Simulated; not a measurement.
We consider antifluorite Li2Te, described by PBE+SOC (PAW).

Run with plane-wave cutoff 520 eV, 10×10×10 k mesh, Fermi–Dirac smearing 0.01 eV, PAW data made under PBE.

A third-order Birch–Murnaghan fit to the energies gives V0 = 23.055 Å³/atom, B0 = 25.9 GPa, B′ = 3.9.

```csv
V (Å³/atom),P (GPa)
21.671,?
22.132,1.146
22.593,?
23.054,0.001
23.515,-0.493
23.976,-0.940
24.438,?
```

**Question.** Estimate the withheld pressures from this fit; the answers are the runs' own values.

**Answer.** 
- 21.671, P (GPa): 1.809
- 22.593, P (GPa): 0.545
- 24.438, P (GPa): -1.346

The formula P = (3/2) B0 (x^(7/3) − x^(5/3)) [1 + (3/4)(B′ − 4)(x^(2/3) − 1)] with x = V0/V meets the computed pressures within 0.01 GPa when these rounded values are put in.

Measured, for comparison: equilibrium volume per atom 23.06 Å³/atom (temperature not stated, not corrected to a static lattice; as tabulated in Syrotyuk et al. (2015), arXiv:1510.06546). Computed less measured: equilibrium volume per atom -0.0 %. A static lattice is as a rule a little smaller and stiffer than an uncorrected measurement, which can account for part of this in the equilibrium volume per atom.

Computed values are for the static lattice.

Cost on a shared machine: around 2.5 core-minutes (rough).

The program is a first-principles code.
